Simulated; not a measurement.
Consider a 32-atom cell of Ga(P,As,Sb) started in the zinc blende structure, site fractions P 0.375, As 0.250, Sb 0.375, short-range order -0.08 among the nearest mixed sites of the first mixed sublattice (0 is random, a negative value favours unlike neighbours), space group P1 at the end. Its start:

```xyz
32
Lattice="-5.8097 5.8091 5.8085 5.8137 -5.8091 5.8124 5.8115 5.8108 -5.8084" Properties=species:S:1:pos:R:3 pbc="T T T"
Ga     5.8326     2.9205    -2.7367
Ga     5.7775     0.0550     0.1943
Ga     5.9200    -2.8517     2.8086
Ga     2.7013     5.8690    -2.8441
Ga    -0.0767     0.0878    -0.0861
Ga     2.8047     3.0016    -0.2225
Ga     3.0800    -0.1030     2.9498
Ga     5.7991     2.6538     2.9449
Ga     2.8561    -2.9188     5.9671
Ga    -0.1049     5.6425    -0.1056
Ga    -0.2145     3.0035     2.8217
Ga     2.9914     5.9023     2.9923
Ga     0.1369     0.1372     5.8216
Ga     2.9355     2.6425     5.7751
Ga    -2.8628     5.8641     2.6959
Ga    -2.6907     3.0140     5.9077
As     1.5493    -1.4513     4.4445
P      7.2376     1.4296     1.4957
P      1.3577     4.3684    -1.5467
As    -1.4747     1.4587     4.3595
Sb     1.5042     1.4799     1.4969
Sb     4.4130     4.3306     1.4189
P      4.3824     1.2865     4.3630
Sb    -4.3054     4.3436     4.2937
P     -1.5338     4.3613     1.3699
Sb     1.4099     7.2501     1.3773
Sb     1.4184     4.3391     4.4185
As     4.3757    -4.1742     4.3539
P      1.4842     1.4640     7.2529
Sb     4.2748     4.3452    -4.3242
As     4.3297     1.4132    -1.4440
P      4.4774    -1.4342     1.5356
```

The mixing enthalpy is taken against the end members in the zinc blende type, relaxed in the same cell and mesh.

Computed with PBE (plane waves to 420 eV, PAW). Scalar-relativistic, without spin–orbit coupling; with elements this heavy it can move edges by tenths of an eV. Its k-point mesh 3×3×3, Fermi–Dirac width 0.01 eV.

| end member | weight | volume per atom (Å³) | PBE gap (eV) |
|---|---|---|---|
| GaP | 0.375 | 20.88 | 1.57 |
| GaAs | 0.250 | 23.70 | 0.16 |
| GaSb | 0.375 | 30.08 | 0.00 |

Task: Predict the alloy's volume, bond lengths, mixing enthalpy and gap.

Result: 
| Item | Value |
|---|---|
| volume per atom | 24.71 Å³ |
| Ga–Sb bonds (within 1.22 times the sum of covalent radii) | 2.643 Å on average, from 2.606 to 2.696 (24) |
| Ga–P bonds (within 1.22 times the sum of covalent radii) | 2.421 Å on average, from 2.384 to 2.485 (24) |
| As–Ga bonds (within 1.22 times the sum of covalent radii) | 2.510 Å on average, from 2.466 to 2.557 (16) |
| mixing enthalpy per site of the mixed sublattice | 77 meV |
| departure of the mean lattice parameter from Vegard's line | under 0.15 %, inside the noise of the relaxations |
| PBE gap over the mesh and listed points off it | 0.19 eV |
